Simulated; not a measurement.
O on the 1x1 (101) (indexed on the two-atom tetragonal cell) surface of TiAl (cut with top plane Al + Ti), one in a 1x1 cell, energies for each (14.0 Å²). Energies are against ½ O2(g), without zero-point or thermal terms; each row is named by its start.

Calculation: PBE (plane waves to 420 eV, PAW).

### Question
Which site binds most strongly?
A) hollow Al-Ti-Ti over Al at depth 2.4 Å
B) hollow Al-Ti-Ti over Al at depth 4.7 Å

### Answer
B, hollow Al-Ti-Ti over Al at depth 4.7 Å. Adsorption energies: hollow Al-Ti-Ti over Al at depth 4.7 Å -4.91 eV; hollow Al-Ti-Ti over Al at depth 2.4 Å -4.82 eV.
